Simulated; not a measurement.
By hand: formation energy of ZrS3 (P2₁/m) from the elements

Consider the formation energy of ZrS3 (P2₁/m) from the elements. Reaction: 3 S (Fddd) + Zr (hcp) → ZrS3 (P2₁/m). The sign is products less reactants. The value is per atom of the solid.

ZrS3 (P2₁/m), 8 atoms in the cell; this is a cell from a database of computed structures that this text hasn't matched to a measured one. Conventional cell: a = 5.085 Å, b = 3.609 Å, c = 8.901 Å, α = γ = 90.00°, β = 97.04°.

Method: PAW, neutral cells at 0 K with nuclei at rest, on structures from PBE+D3(BJ). The program runs with its default PAW set. Larger cells are relaxed from a start prepared with the learned potential CHGNet, on a coarser mesh till forces fall under 0.03 eV/Å, which some starts already meet.

Total energies of the cells in eV, at zero smearing width. They compare only within one column; the weights balance every element.

| cell | atoms | weight | PBE+D3(BJ) |
|---|---|---|---|
| ZrS3 (P2₁/m) | 8 | +16/3 | -13792.71524 |
| S (Fddd) | 32 | −1 | -28872.18943 |
| Zr (hcp) | 2 | −16/3 | -8368.74562 |

PBE+D3(BJ): 16/3 × (-13792.71524) − (-28872.18943) − 16/3 × (-8368.74562) = -55.649 eV; dividing by 42.6667 atoms gives -1.30 eV/atom.

What follows from the PBE+D3(BJ) value: A formula unit of ZrS3 has 4 atoms, so it forms with -1.3043 × 4 = -5.217 eV, or -503.4 kJ/mol at 96.485 kJ/mol per eV.
